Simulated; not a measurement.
SrInHO2 (model structure, started from the SrVO2H type, P4/mmm, No. 123, 5 atoms in the cell) was calculated with dielectric-dependent PBEsol hybrid (plane waves, PAW).

Numerical settings: plane-wave cutoff 460 eV, 6×6×6 k mesh, Fermi–Dirac smearing 0.01 eV, exact-exchange fraction 0.198 as found, scalar-relativistic PAW data made under PBE.

Cell (relaxed with PBEsol):

```yaml
crystal:
  lattice:
    - [4.24641, 0.00000, 0.00000]
    - [0.00000, 4.24641, 0.00000]
    - [0.00000, 0.00000, 3.71758]
  atoms:
    - { symbol: Sr, position: [0.50000, 0.50000, 0.50000] }
    - { symbol: In, position: [0.00000, 0.00000, 0.00000] }
    - { symbol: O, position: [0.50000, 0.00000, 0.00000] }
    - { symbol: O, position: [0.00000, 0.50000, 0.00000] }
    - { symbol: H, position: [0.00000, 0.00000, 0.50000] }
```

Problem. Estimate the band gap, smallest direct gap on the k points sampled and Γ–Γ gap that the calculation returns.

Solution. 
- band gap: 2.27 eV (on the SCF k mesh)
- smallest direct gap on the k points sampled: 3.38 eV
- Γ–Γ gap: 6.89 eV

Note: the relaxation could raise the start's symmetry but not lower it, so the cell can be a saddle point; cell and atoms aren't relaxed at this level (pressure -2.2 GPa).

Spin–orbit coupling is not included.

Static lattice: no zero-point or thermal effects.

Computing time: about 2.2 core-minutes (a rough figure).

A model structure was made by putting elements into a prototype or built by hand; it is no filed structure, need not be a known phase, and can be a saddle point held by its symmetry.
